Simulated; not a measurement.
A structure of (GaN)4/(TiC)6 rock salt (001) superlattice on TiC (GaN held in this type, which need not be the stable form) off equilibrium:

```xyz
20
Lattice="3.0641 0.0000 0.0000 0.0000 3.0641 0.0000 0.0000 0.0000 21.4749" Properties=species:S:1:pos:R:3 pbc="T T T"
Ga     0.0000     0.0000    -0.0050
N      1.5320     1.5320     0.0263
Ga     1.5320     1.5320     2.1199
N      0.0000     0.0000     2.1081
Ga     0.0000     0.0000     4.2154
N      1.5320     1.5320     4.2272
Ga     1.5320     1.5320     6.3403
N      0.0000     0.0000     6.3090
Ti     0.0000     0.0000     8.4790
C      1.5320     1.5320     8.4841
Ti     1.5320     1.5320    10.6578
C      0.0000     0.0000    10.6469
Ti     0.0000     0.0000    12.8210
C      1.5320     1.5320    12.8210
Ti     1.5320     1.5320    14.9893
C      0.0000     0.0000    14.9892
Ti     0.0000     0.0000    17.1525
C      1.5320     1.5320    17.1634
Ti     1.5320     1.5320    19.3313
C      0.0000     0.0000    19.3262
```

The numbers are results of PBE (plane waves to 420 eV, PAW), not measurements. No spin–orbit coupling; the runs are not spin-polarised. Its k-point mesh 12×12×2, Fermi–Dirac width 0.05 eV.

Q: What forces act on the atoms (eV/Å, in the order given), and what is the pressure?

A: 
```csv
atom,Fx,Fy,Fz
Ga1,0.000,0.000,0.049
N2,0.000,0.000,0.217
Ga3,0.000,0.000,-0.118
N4,0.000,0.000,0.082
Ga5,0.000,0.000,0.118
N6,0.000,0.000,-0.082
Ga7,0.000,0.000,-0.049
N8,0.000,0.000,-0.217
Ti9,0.000,0.000,0.252
C10,0.000,0.000,-0.040
Ti11,0.000,0.000,0.043
C12,0.000,0.000,-0.046
Ti13,0.000,0.000,0.051
C14,0.000,0.000,-0.039
Ti15,0.000,0.000,-0.051
C16,0.000,0.000,0.039
Ti17,0.000,0.000,-0.043
C18,0.000,0.000,0.046
Ti19,0.000,0.000,-0.252
C20,0.000,0.000,0.040
```

Pressure: -1.00 GPa.
